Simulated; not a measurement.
Response to strain in BaTe

The reference is BaTe in the rock salt structure (space group Fm-3m, No. 225; a = 7.064 Å). Axes: x, y, z lie along the cube axes.

Strains are applied to the cell and any free atomic positions relax; under biaxial strain the out-of-plane vector relaxes too.

Computed with PBE (PAW, scalar-relativistic without spin-orbit coupling).

Notes on the quantities. energy relative to the base: free energy F.

| biaxial strain, plane normal [001], relaxed out of plane (%) | energy relative to the base (meV/atom) |
|---|---|
| 0 | 0.0 |
| 0.5 | ? |
| 1 | 1.9 |
| 1.5 | 4.3 |
| 2 | 7.4 |
| 2.5 | 11.4 |
| 3 | 16.1 |

Fit ΔE = Aε² + Bε³ (ε in %) to the rows shown and predict the withheld row.

Least squares on the printed values gives A = 1.99 and B = -0.068 meV/atom (largest residual 0.0 meV/atom); this predicts 0.5 meV/atom, and the run gives 0.5 meV/atom, in agreement.

No phonon test of stability was made.
